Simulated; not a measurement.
## AuZn: strain along the normal

AuZn (CsCl type, Pm-3m, 15.312 Å³/atom at rest) under an equal strain ε in the (111) plane with the normal axis free, as in a coherent film. PBEsol in a plane-wave DFT program (PAW, default set), 420 eV, 18×18×18 Γ-centred mesh, Fermi-Dirac smearing 0.10 eV; ions are relaxed within the symmetry of each cell.

Here s stands for strain and y for normal strain.

| strain (%) | normal strain (%) |
|---|---|
| -2.50 | ? |
| -1.25 | 1.32 |
| -0.83 | 0.85 |
| -0.42 | 0.42 |
| 0.00 | 0.00 |
| 0.42 | -0.38 |
| 0.83 | -0.73 |
| 1.25 | -1.07 |

The 7 complete rows are fitted with a straight line, y against s. Means: s 0, y 0.059. About the means, the sum of products is -4.6349 and the sum of squares of s is 4.8556; the slope is their ratio. Least squares gives y = 0.059 - 0.9545·s. Residuals (row less fit): 0.068, -0.001, -0.040, -0.059, -0.038, 0.003, 0.064; standard error 0.055 (degrees of freedom: 5). The slope, -0.95 ± 0.03, is the elastic response of the normal axis.

**Question.** What does the fit predict for y at s = -2.50, and how far is the calculated value from it?

**Answer.** y = 0.059 - 0.9545 × (-2.50) = 2.445%. The calculation gives 2.93%, 0.485% above the prediction (12.1 % of the range of y in the table). The row lies outside the fitted rows, so this is an extrapolation. From the scatter of the fitted rows alone, a prediction at this place has a standard error of 0.086%, so the miss is 5.6 times that.

One order more, fitted to all 13 runs of the series, follows each within 0.03, so the miss is the next term of a smooth law. In a metal these values are sensitive to mesh and smearing; energies are taken to zero smearing, stresses follow the free energy. Rows are the converged runs of the series near zero and its far end; series whose fitted rows scatter by over a few per cent of the range, as at a crossing or softening among them, aren't shown in this form. Most that stay on the fit to the last digits aren't either.
